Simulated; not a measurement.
## Fluorite SrF2: smallest direct gap on the k points sampled by level of theory

No measured gap is used here.

```csv
level (code),value (eV),cell (Å³/atom)
LDA+SOC,?,16.26
BLYP,7.12,16.26
r²SCAN+rVV10,7.63,15.96
G0W0@PBE,10.76,16.26
```

What belongs in the gaps?


- LDA+SOC, value (eV): 6.64

At these levels the smallest gap is indirect and lower: LDA+SOC 6.57, BLYP 7.02, r²SCAN+rVV10 7.53, G0W0@PBE 10.65 eV. Computed values are for a static lattice. Levels without +SOC have no spin–orbit coupling; where heavier elements are present it shifts gaps, mostly down, and can invert bands.  Values are at the measured cell; r²SCAN+rVV10 at the level's own relaxed cell. Cutoffs differ between the levels. The program's density-functional and Hartree–Fock values are scalar-relativistic unless marked +SOC, with PAW data made under PBE.
